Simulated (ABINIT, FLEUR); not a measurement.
A FLEUR input for a self-consistent single point of WSi2 (P1, 3 atoms in the cell) (DFT, PBE, all-electron FLAPW (FLEUR), scalar-relativistic valence):

Input of the input generator:

```
scf WSi2
&input film=f /
-1.6050000000 1.6050000000 3.9150000000
1.6050000000 -1.6050000000 3.9150000000
1.6050000000 1.6050000000 -3.9150000000
1.8897261246
1.0 1.0 1.0

3
14 0.6647400000 0.6607680000 -0.0004260000
14 0.3243440000 0.3352390000 -0.0275600000
74 0.0109160000 0.0039940000 0.0279860000

&comp jspins=1 /
&kpt div1=7 div2=7 div3=9 /
&end /
```

```xml
<?xml version="1.0" encoding="UTF-8" standalone="no"?>
<fleurInput fleurInputVersion="0.39">
   <comment>
      scf WSi2                                                                                            
   </comment>
   <calculationSetup>
      <cutoffs Kmax="3.9" Gmax="15.6" GmaxXC="15.6" numbands="0"/>
      <scfLoop itmax="100" minDistance="0.00001" maxIterBroyd="15" imix="Anderson" alpha="0.05" precondParam="0.0" spinf="2.0"/>
      <coreElectrons ctail="T" frcor="F" kcrel="0" coretail_lmax="0"/>
      <xcFunctional name="pbe" relativisticCorrections="F"/>
      <magnetism jspins="1"/>
      <soc l_soc="F" theta="0.0" phi="0.0" spav="F"/>
      <expertModes spex="0" secvar="F"/>
      <geometryOptimization l_f="T" forcealpha="1.0" forcemix="BFGS" epsdisp="0.00001" epsforce="0.00001"/>
      <ldaU l_linMix="F" mixParam="0.05" spinf="1.0"/>
   </calculationSetup>
   <cell>
      <bzIntegration valenceElectrons="22.0" mode="gauss" fermiSmearingEnergy="0.00499791">
         <kPointListSelection listName="default-1"/>
         <!-- k-points included here -->
         <xi:include xmlns:xi="http://www.w3.org/2001/XInclude" href="kpts.xml"> </xi:include>
      </bzIntegration>
      <!-- symmetry operations included here -->
      <xi:include xmlns:xi="http://www.w3.org/2001/XInclude" href="sym.xml"> </xi:include>
      <bulkLattice scale="1.0">
         <bravaisMatrix>
            <row-1>   -3.0330104299829999     3.0330104299829999     7.3982777778089996</row-1>
            <row-2>    3.0330104299829999    -3.0330104299829999     7.3982777778089996</row-2>
            <row-3>    3.0330104299829999     3.0330104299829999    -7.3982777778089996</row-3>
         </bravaisMatrix>
      </bulkLattice>
   </cell>
   <atomSpecies>
      <species name="Silicon (Si)" element="Si" atomicNumber="14">
         <mtSphere radius="1.70" gridPoints="589" logIncrement="0.019"/>
         <atomicCutoffs lmax="6" lnonsphr="4"/>
         <electronConfig flipSpins="F">
            <coreConfig>(1s1/2) (2s1/2) (2p1/2) (2p3/2)</coreConfig>
            <valenceConfig>(3s1/2) (3p1/2) (3p3/2)</valenceConfig>
            <stateOccupation state="(3p1/2)" spinUp="0.3333333333333" spinDown="0.3333333333333"/>
            <stateOccupation state="(3p3/2)" spinUp="0.6666666666667" spinDown="0.6666666666667"/>
         </electronConfig>
         <energyParameters s="3" p="3" d="3" f="4"/>
      </species>
      <species name="Tungsten (W)" element="W" atomicNumber="74">
         <mtSphere radius="2.62" gridPoints="903" logIncrement="0.015"/>
         <atomicCutoffs lmax="10" lnonsphr="8"/>
         <electronConfig flipSpins="F">
            <coreConfig>(1s1/2) (2s1/2) (2p1/2) (2p3/2) (3s1/2) (3p1/2) (3p3/2) (4s1/2) (3d3/2) (3d5/2) (4p1/2) (4p3/2) (4d3/2) (4d5/2) (4f5/2) (4f7/2)</coreConfig>
            <valenceConfig>(5s1/2) (5p1/2) (5p3/2) (6s1/2) (5d3/2) (5d5/2)</valenceConfig>
            <stateOccupation state="(5d3/2)" spinUp="0.8" spinDown="0.8"/>
            <stateOccupation state="(5d5/2)" spinUp="1.2" spinDown="1.2"/>
         </electronConfig>
         <energyParameters s="6" p="6" d="5" f="5"/>
         <lo type="SCLO" l="0" n="5" eDeriv="0"/>
         <lo type="SCLO" l="1" n="5" eDeriv="0"/>
      </species>
   </atomSpecies>
   <atomGroups>
      <atomGroup species="Silicon (Si)">
         <relPos label="                   1">-.3352600000 -.3392320000 -.0004260000</relPos>
         <force calculate="T" relaxXYZ="TTT"/>
      </atomGroup>
      <atomGroup species="Silicon (Si)">
         <relPos label="                   2">.3243440000 .3352390000 -.0275600000</relPos>
         <force calculate="T" relaxXYZ="TTT"/>
      </atomGroup>
      <atomGroup species="Tungsten (W)">
         <relPos label="                   3">.0109160000 .0039940000 .0279860000</relPos>
         <force calculate="T" relaxXYZ="TTT"/>
      </atomGroup>
   </atomGroups>
   <output dos="F" band="F" slice="F">
      <checks vchk="F" cdinf="F"/>
      <bandDOS minEnergy="-.5*Htr" maxEnergy="0.5*Htr" sigma="0.015" storeEVData="T"/>
      <vacuumDOS vacdos="F" integ="F" star="F" nstars="0" locx1="0.0" locy1="0.0" locx2="0.0" locy2="0.0" nstm="0" tworkf="0.0"/>
      <unfoldingBand unfoldBand="F" supercellX="1" supercellY="1" supercellZ="1"/>
      <plotting iplot="0" polar="F">
         <plot TwoD="T" vec1="  1.0  0.0  0.0" vec2="  0.0  1.0  0.0" vec3="  0.0  0.0  1.0" zero="  0.0  0.0  0.0" file="plot"/>
      </plotting>
      <chargeDensitySlicing numkpt="0" minEigenval="0.0" maxEigenval="0.0" nnne="0" pallst="F"/>
      <specialOutput eonly="F"/>
      <magneticCircularDichroism mcd="F" energyLo="-10.0" energyUp="0.0"/>
   </output>
  <!-- We include the file relax.xml here to enable relaxations (see documentation) -->
  <xi:include xmlns:xi="http://www.w3.org/2001/XInclude" href="relax.xml"> <xi:fallback/> </xi:include>
</fleurInput>
```

### Question
Give the ABINIT input for the same structure, mesh, smearing and functional.

### Answer
One input that does it (others would too):

```
# WSi2, PseudoDojo nc-sr-05 PBE standard
pp_dirpath "./"
pseudos "Si.upf, W.upf"
acell 3*1.0
rprim
        -3.0330104300    3.0330104300    7.3982777779
         3.0330104300   -3.0330104300    7.3982777779
         3.0330104300    3.0330104300   -7.3982777779
natom 3
ntypat 2
znucl 14 74
typat 1 1 2
xred
         0.6647400000    0.6607680000    0.9995740000
         0.3243440000    0.3352390000    0.9724400000
         0.0109160000    0.0039940000    0.0279860000
ecut 37
ixc 11
occopt 7
tsmear 0.00499791
nband 16
kptopt 1
ngkpt 7 7 9
nshiftk 1
shiftk 0 0 0
nstep 100
tolvrs 1.0e-11
prtwf 0
prtden 0
```

Basis, cutoffs, solver keys and any potentials are the target program's own. This input uses DFT, PBE, plane waves, norm-conserving pseudopotentials (PseudoDojo nc-sr-05 PBE standard).

The starting cell has typed, rounded lattice constants, without a prior relaxation at this level. Its atoms were displaced at random from the sites of space group no. 139.
